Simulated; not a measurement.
Start from HgSe in the zinc blende structure (space group F-43m, No. 216).

```
HgSe
1.0
    0.00000     3.09174     3.09174
    3.09174     0.00000     3.09174
    3.09174     3.09174     0.00000
Se Hg
1 1
Direct
  0.25000   0.25000   0.25000
  0.00000   0.00000   0.00000
```

Cartesian axes are those of the cell as printed.

All numbers come from r2SCAN (PAW; 500 eV plane waves; no spin-orbit coupling).

Modification: a pure shear with ε_yz = ε_zy = 0.0138, atoms relaxed at fixed cell.

**Question.** What does the calculation give for the energy relative to the base and valley order after the change?

**Answer.** The energy goes up by 1.5 meV/atom; the valley order (the lowest conduction-band minima on the path, energy above the VBM, named in the base's zone) amounts to Γ 0.02 eV; L along [1-11] 1.27 eV; L along [111] 1.49 eV.

Spin-orbit coupling, missing from the scalar runs, can matter with Hg. The cells carry an imposed strain or load. Stability against distortions was not tested. The final runs are not spin-polarised.
